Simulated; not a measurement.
Consider Tl in the hcp (Mg type) structure (space group P6_3/mmc, No. 194; a = 3.4583 Å, c = 5.5234 Å). Axes: x lies along a and z along c of the hexagonal cell.

One thing is altered: the symmetric strain tensor [-0.0184 0.0031 -0.0075; 0.0031 -0.0088 0.0088; -0.0075 0.0088 0.0090]; the atoms relax in the strained cell.

Levels (PAW): PBEsol (420 eV, no spin-orbit coupling); r2SCAN (500 eV, no spin-orbit coupling).

The geometry is relaxed with PBEsol.

| Item | Result |
|---|---|
| PBEsol pressure | 0.6 GPa |

Task: How does going to r2SCAN change the pressure?

Result: The pressure grows by 2.0 GPa, from 0.6 GPa to 2.6 GPa.

Single points use the geometry relaxed with PBEsol. Their cutoffs differ, which shifts pressures a little. No phonon test of stability was made.
